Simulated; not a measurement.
The parent structure is Mg2Ge in the anti-fluorite structure (space group Fm-3m, No. 225; a = 6.3671 Å).

Computed with Kohn–Sham DFT with the r2SCAN functional, run with PAW and 500 eV plane waves, no spin-orbit coupling.

Before the change:

The band gap comes out as 0.44 eV and the width of the top valence band is 2.76 eV. The shortest interatomic distance is 2.757 Å. The hole mass is 0.11, 0.34, 0.34 mₑ (at Γ).

Now apply this change: cell and atoms relaxed at a pressure of 10 GPa.

### Question
Predict the new band gap, width of the top valence band, shortest interatomic distance and hole mass.

### Answer
The band gap shrinks by 0.12 eV, from 0.44 eV to 0.32 eV; the width of the top valence band goes up by 0.313 eV to 3.08 eV; the shortest interatomic distance decreases by 0.123 Å (2.757 Å → 2.634 Å); the hole mass (degenerate bands, along [100]) changes from 0.11, 0.34, 0.34 mₑ (at Γ) to 0.15, 0.35, 0.35 mₑ (at Γ).

Load acts through the strain it causes; cell and atoms are relaxed under it. Effective masses come from finite differences of ±0.01 Å⁻¹. Stability against distortions was not tested. Competing high-pressure phases were not computed.
